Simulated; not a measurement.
Starting geometry of a relaxation of a model of partly ordered In9Ga9Zn9O34 on rock-salt TiN (001), as a machine-learned potential (CHGNet) left it. It is a model cell: composition and starting density were chosen by hand.

```
CELL_PARAMETERS angstrom
      8.49380     0.00000     0.00000
      0.00000     8.49380     0.00000
      0.00000     0.00000    20.77123
ATOMIC_POSITIONS crystal
  N  0.22623 0.23872 0.01497
  N  0.97615 0.99081 0.01337
  N  0.22606 0.74025 0.01567
  N  0.97656 0.49224 0.01354
  N  0.72554 0.23982 0.01665
  N  0.47608 0.99276 0.01363
  N  0.72330 0.74303 0.01618
  N  0.47447 0.49223 0.01402
  N  0.22689 0.98680 0.11248
  N  0.97717 0.23772 0.11323
  N  0.22676 0.48732 0.11194
  N  0.97649 0.73778 0.11273
  N  0.72647 0.98800 0.11315
  N  0.47635 0.23787 0.11308
  N  0.72701 0.48789 0.11397
  N  0.47635 0.73850 0.11320
  N  0.22857 0.23225 0.21689
  N  0.97775 0.98273 0.21578
  N  0.22849 0.73261 0.21750
  N  0.97911 0.48272 0.21527
  N  0.72775 0.23275 0.21740
  N  0.47831 0.98242 0.21725
  N  0.72826 0.73299 0.21729
  N  0.47953 0.48327 0.21629
  N  0.22896 0.97957 0.31547
  N  0.98019 0.22831 0.31357
  N  0.23182 0.47896 0.31464
  N  0.98090 0.72965 0.31423
  N  0.72825 0.98080 0.31542
  N  0.47744 0.22938 0.31426
  N  0.73263 0.47910 0.31551
  N  0.47797 0.72991 0.31662
  Ti 0.97764 0.23491 0.00919
  Ti 0.22312 0.98702 0.00425
  Ti 0.97292 0.74728 0.00738
  Ti 0.22942 0.49212 0.00560
  Ti 0.47323 0.24561 0.00852
  Ti 0.72496 0.99484 0.00794
  Ti 0.47829 0.74232 0.00710
  Ti 0.72062 0.48877 0.01116
  Ti 0.97760 0.98695 0.11336
  Ti 0.22727 0.23627 0.11303
  Ti 0.97784 0.48797 0.11174
  Ti 0.22719 0.73753 0.11346
  Ti 0.47569 0.98720 0.11283
  Ti 0.72633 0.23704 0.11431
  Ti 0.47587 0.48847 0.11377
  Ti 0.72616 0.73845 0.11396
  Ti 0.97879 0.23343 0.21582
  Ti 0.22894 0.98274 0.21634
  Ti 0.97897 0.73259 0.21567
  Ti 0.22873 0.48272 0.21566
  Ti 0.47750 0.23219 0.21602
  Ti 0.72703 0.98335 0.21666
  Ti 0.47776 0.73370 0.21740
  Ti 0.72971 0.48279 0.21711
  Ti 0.98142 0.98393 0.32030
  Ti 0.23321 0.22777 0.32338
  Ti 0.98706 0.47793 0.32126
  Ti 0.22499 0.72950 0.32351
  Ti 0.47838 0.97930 0.32346
  Ti 0.72592 0.22910 0.32336
  Ti 0.47760 0.47928 0.31991
  Ti 0.73626 0.72973 0.32141
  In 0.73029 0.31546 0.72560
  In 0.18224 0.58895 0.52448
  In 0.89106 0.26377 0.59227
  In 0.62375 0.52194 0.58242
  In 0.74005 0.97768 0.45279
  In 0.12467 0.44042 0.66274
  In 0.86985 0.13237 0.84663
  In 0.17930 0.96948 0.46573
  In 0.71910 0.74301 0.86817
  Ga 0.48167 0.71816 0.43458
  Ga 0.96983 0.49806 0.90178
  Ga 0.19932 0.43753 0.80355
  Ga 0.52018 0.86006 0.58924
  Ga 0.57605 0.95548 0.73710
  Ga 0.89815 0.81710 0.59750
  Ga 0.44870 0.21039 0.62191
  Ga 0.46511 0.01494 0.89171
  Ga 0.46825 0.61002 0.73257
  Zn 0.75279 0.47454 0.43463
  Zn 0.88565 0.59333 0.72855
  Zn 0.07994 0.31987 0.46696
  Zn 0.16339 0.04060 0.61239
  Zn 0.46986 0.27355 0.45600
  Zn 0.56471 0.39671 0.86023
  Zn 0.25770 0.73623 0.87591
  Zn 0.23740 0.14034 0.76779
  Zn 0.97506 0.96681 0.75154
  O  0.81294 0.44318 0.52677
  O  0.96779 0.98023 0.41337
  O  0.25262 0.73864 0.42305
  O  0.71477 0.72631 0.41844
  O  0.99027 0.94940 0.65832
  O  0.95526 0.73111 0.91235
  O  0.80430 0.65121 0.64119
  O  0.26184 0.20454 0.42085
  O  0.48643 0.76768 0.91015
  O  0.06217 0.80673 0.53675
  O  0.49946 0.49335 0.41553
  O  0.20392 0.51808 0.90917
  O  0.61218 0.56744 0.80016
  O  0.24607 0.96302 0.91228
  O  0.48376 0.32857 0.54898
  O  0.37791 0.01974 0.57717
  O  0.60103 0.12366 0.67901
  O  0.50002 0.79814 0.67998
  O  0.69372 0.22162 0.41942
  O  0.72195 0.91547 0.55592
  O  0.49597 0.94942 0.42186
  O  0.26159 0.21357 0.67167
  O  0.97778 0.27024 0.91759
  O  0.98444 0.50490 0.80790
  O  0.07001 0.15180 0.53091
  O  0.47414 0.23568 0.91305
  O  0.70258 0.99318 0.90859
  O  0.98203 0.46893 0.41088
  O  0.43347 0.01794 0.79973
  O  0.73746 0.50250 0.91622
  O  0.47489 0.69371 0.53186
  O  0.28844 0.64143 0.78304
  O  0.52732 0.44523 0.67483
  O  0.75505 0.86551 0.77475
```

These are PBE, scalar-relativistic without spin-orbit coupling (plane waves to 420 eV, PAW) values and carry that method's errors. Sampling: a 2×2×1 Γ-centred mesh; Fermi-Dirac width 0.1 eV; no spin polarisation. The cell may change along c alone.

Cut-offs for bonds: N-N 1.70 Å, N-Ti 2.44 Å, N-In 2.56 Å, N-Ga 2.32 Å, N-Zn 2.32 Å, N-O 1.64 Å, Ti-Ti 3.12 Å, Ti-In 3.12 Å, Ti-Ga 2.90 Å, Ti-Zn 2.90 Å, Ti-O 2.49 Å, In-In 3.12 Å, In-Ga 2.90 Å, In-Zn 2.90 Å, In-O 2.84 Å, Ga-Ga 2.68 Å, Ga-Zn 2.68 Å, Ga-O 2.54 Å, Zn-Zn 2.68 Å, Zn-O 2.62 Å, O-O 1.58 Å. Two cations that share two anions don't count as bonded, nor two that share one unless they lie closer than Ti-Ti 3.04 Å, Ti-In 3.04 Å, Ti-Ga 2.82 Å, Ti-Zn 2.82 Å, In-In 3.04 Å, In-Ga 2.82 Å, In-Zn 2.82 Å, Ga-Ga 2.61 Å, Ga-Zn 2.61 Å, Zn-Zn 2.61 Å.

Question: What does the relaxation do?

Answer: The energy falls by 19 meV/atom in 30 steps, and the largest force component goes from 0.72 to 0.024 eV/Å. Self-consistency was reached. The volume changes by -1.8 %, to 1472.0 Å³ (the energy change holds a step of up to some meV/atom where a fresh plane-wave basis is taken at the new cell). Stress components of up to 2.1 GPa stay. Mean coordination at one set of cut-offs (metal atoms count anions alone where O, N, F or Cl are present; crystal and film together): N 5.50 to 5.53, Ti 6.00 to 6.00, In 3.56 to 4.00, Ga 4.33 to 4.56, Zn 3.22 to 3.67, O 3.41 to 3.68.

Question: Which 6 atoms move most, and how (Å, apart from the cell's own change and a common shift)?

Answer: 
```
atom     dx     dy     dz
----  -----  -----  -----
In65   0.75  -0.97  -0.81
In67  -0.71  -0.40  -1.20
O111  -0.10  -0.76   0.17
Zn84  -0.54  -0.08   0.42
O108  -0.08  -0.47  -0.29
Zn85   0.38   0.27   0.23
```
